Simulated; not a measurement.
Short convergence ladders for PdAu3 (I4mm, 4 atoms in the cell)

```xyz
4
Lattice="-2.0629 2.0629 4.0227 2.0629 -2.0629 4.0227 2.0629 2.0629 -4.0227" Properties=species:S:1:pos:R:3 pbc="T T T"
Pd     0.0000     0.0000     0.0500
Au     0.0000     2.0629     2.0113
Au     2.0629     0.0000     2.0113
Au     0.0000     0.0000     4.0227
```

Base method: LDA (PW92), default PAW files made with PBE (plane waves).

Base settings: basis.ecutwfc = 420 eV; kpoints.mp_grid.grid = 11 11 11; hamiltonian.xc = lda; hamiltonian.pseudopotentials = {kind: paw} (the program's default PAW files); scf.occupations.method = fermi_dirac; scf.occupations.width = 0.1 eV.

The count of work is k-points × plane waves × bands × iterations; it is no time. Core times come from one kind of shared machine, to one figure; runs under 30 s give none.

**The k-point mesh at a smearing width of 0.02 eV**

In this ladder: scf.occupations.width = 0.02 eV.

Only quantities that move along the ladder and can be compared are tabulated.

| kpoints.mp_grid.grid | free energy less the last step's (meV/atom) | pressure (GPa) | largest difference of a force vector from the last step's (eV/Å) | count of work / last |
|---|---|---|---|---|
| 4 4 4 | 10.03 | -12.47 | 0.008 | 0.016 |
| 5 5 5 | -2.44 | -12.26 | 0.010 | 0.022 |
| 6 6 6 | -1.57 | -12.37 | 0.003 | 0.036 |
| 7 7 7 | 0.09 | -11.99 | 0.002 | 0.048 |
| 8 8 8 | -1.33 | -12.20 | 0.005 | 0.071 |
| 12 12 12 | -0.20 | -12.12 | 0.000 | 0.20 |
| 22 22 22 | 0.00 | -12.09 | 0.000 | 1.0 |

Coarsest kpoints.mp_grid.grid that holds the pressure within 0.2 GPa of the last step, with all finer ones: 7 7 7, at 0.048 of the last step's count of work; the step before is off by 0.28 GPa.

Coarsest kpoints.mp_grid.grid that holds the free energy within 1 meV/atom of the last step, with all finer ones: 12 12 12, at 0.20 of the last step's count of work; the step before is off by 1.3 meV/atom.

**The width of Fermi-Dirac smearing**

In this ladder: kpoints.mp_grid.grid = 18 18 18.

Narrow widths need finer meshes than wide ones; the narrowest width here is 0.2 eV.

Only quantities that move along the ladder and can be compared are tabulated; pressure and forces are left out.

| scf.occupations.width | free energy less the last step's (meV/atom) | energy extrapolated to zero width less the last step's (meV/atom) | core time / last (rough) |
|---|---|---|---|
| 1 eV | -878.69 | 67.47 | 2 |
| 0.5 eV | -171.42 | 22.61 | 1 |
| 0.3 eV | -36.62 | 6.40 | 1 |
| 0.2 eV | 0.00 | 0.00 | 1 |

Widest scf.occupations.width that holds the free energy within 5 meV/atom: not settled: the last two steps still differ by 37 meV/atom, over half the tolerance, so the ladder does not show it.

Widest scf.occupations.width that holds the energy extrapolated to zero width within 2 meV/atom: not settled: the last two steps still differ by 6.4 meV/atom, over half the tolerance, so the ladder does not show it.

The extrapolation to zero width removes most of the smearing's effect on the energy.

**The mesh under tetrahedron occupations**

In this ladder: scf.occupations.method = tetrahedron; scf.occupations.width = default.

Only quantities that move along the ladder and can be compared are tabulated.

```csv
kpoints.mp_grid.grid,free energy less the last step's (meV/atom),pressure (GPa),count of work / last,core time / last (rough)
5 5 5,-11.33,-11.97,0.025,–
6 6 6,-0.92,-12.22,0.041,–
7 7 7,-1.99,-11.95,0.055,–
9 9 9,-1.03,-11.98,0.10,–
11 11 11,-0.16,-12.00,0.17,0.2
17 17 17,0.04,-12.08,0.56,0.5
21 21 21,0.00,-12.09,1.0,1
```

Coarsest kpoints.mp_grid.grid that holds the free energy within 5 meV/atom of the last step, with all finer ones: 6 6 6, at 0.041 of the last step's count of work; the step before is off by 11 meV/atom.

Coarsest kpoints.mp_grid.grid that holds the pressure within 0.05 GPa of the last step, with all finer ones: 17 17 17; the step before is off by 0.09 GPa.

On the base run: the starting cell comes from a database of computed structures (which also holds hypothetical and non-ambient phases and stackings), without a prior relaxation at this level. Its lattice was rescaled by up to half a per cent. One atom was moved a little off its site on purpose. Spin polarisation is off. In the base run, with a pressure of about -12 GPa the cell is away from its equilibrium volume at this level. The program's pressure includes its estimate of the finite-basis (Pulay) stress.

Left out of this page: 2 runs of the series outside the window shown, repeating another row's setting, or not comparable.

Keys are those of the program.
